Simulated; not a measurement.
For 1T (CdI2-type) GeI2 (model structure), PBEsol (plane waves, PAW) gives:

```
Quantity                         Result
------------------------------  -------
equilibrium lattice constant a  4.196 Å
lattice parameter c             6.907 Å
```

Task: What does HSE06 (plane waves, PAW) give for the same quantities?

Result: 
- lattice constant a: 4.274 Å (rises by 1.9 %)
- lattice parameter c: 7.506 Å (grows by 8.7 %)

Changes are worked out from the printed values. Neither level has a dispersion correction, and the layers are held together largely by van der Waals forces, so c is much less certain than a.

Unless a cell is named, each level is at its own relaxed cell (PBEsol 35.11, HSE06 39.59 Å³/atom).

The program's density-functional and Hartree–Fock values are scalar-relativistic unless marked +SOC, with PAW data made under PBE.

A model structure was made by putting elements into a prototype or built by hand; here the CdI2 type is also the known structure type of GeI2, but the starting cell was not a measured one.

The program is a quantum-chemistry and plane-wave code.
